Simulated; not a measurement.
TlI (Cmcm, No. 63) was calculated with PBE-D3(BJ) (plane waves, PAW).

Numerical settings: plane-wave cutoff 500 eV, scalar-relativistic PAW data made under PBE.

Computed at the level's own relaxed cell.

Q: Predict the equilibrium volume per atom.

A: 
* **equilibrium volume per atom**: 38.67 Å³/atom

Note: a distance lies near a switch of the dispersion term, which can move the cell.

Spin–orbit coupling is not included; it can shift volumes and moduli of such heavy elements.

Static lattice: no zero-point or thermal effects.

The program is a code for electronic structure.
